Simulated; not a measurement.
S on the 1x1 (0001) surface of hexagonal WC (cut with top plane W), one in a 3x3 cell, started at the site 'top W'

Host crystal: hexagonal WC, a metal or without a clear band gap (PBE).

These are PBE (plane waves to 420 eV, PAW) values and carry that method's errors.

Model: 64-atom slab, 8.4 Å thick at the start under the adsorbate (thin: gaps and levels are the slab's own), 4x4x1 mesh, Fermi-Dirac 0.1 eV, dipole correction, 27 atoms held, the rest relaxed; start symmetry kept, larger cells not searched; spin-polarised, no spin-orbit, no U, no dispersion correction. The starting moment vanished. At the end it is bonded to W. The kept threefold symmetry holds S on the top site, which need not be a minimum; on close-packed metal layers S usually prefers a hollow site.

```json
{
 "adsorption energy against ⅛ S8(g)": "-1.02 eV",
 "work_function_of_the_top_face": "5.03 eV",
 "change_of_the_work_function": "0.13 eV",
 "change_of_the_step_from_the_bottom_to_the_top_vacuum_level_against_the_clean_slab": "0.13 eV",
 "energy_released_by_relaxation": "1.42 eV",
 "height of the binding atom over the mean of the host atoms within 0.3 Å of the top one": "4.363 bohr",
 "magnetic_moment_of_the_cell": "0.00 μB",
 "nearest_host_atoms_of_the_binding_atom": "W at 2.20 Å, W at 3.75 Å, W at 3.75 Å",
 "largest_move_of_a_host_atom": "0.12 Å",
 "cost": "around 90 core-minutes (rough)"
}
```

A negative adsorption energy means that the adsorbate is more stable on the surface than in its reference.
